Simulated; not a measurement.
The reference is Al2Au (space group Fm-3m, No. 225; relaxed with 0.1 eV smearing).

```
Al2Au
1.0
    0.00000     3.03053     3.03053
    3.03053     0.00000     3.03053
    3.03053     3.03053     0.00000
Al Au
2 1
Cartesian
  1.51527   1.51527   1.51527
  4.54580   4.54580   4.54580
  0.00000   0.00000   0.00000
```

Cartesian axes are those of the cell as printed.

Method: PBE (PAW, without spin-orbit coupling).

Modification: biaxial strain −2.00 %, plane normal [001], relaxed out of plane (Cartesian); in-plane vectors clamped, the third vector and the atoms free.

Q: What happens to the ratio −ε⊥/ε∥?

A: The ratio −ε⊥/ε∥ comes out as 1.35.

Stability against distortions was not tested.
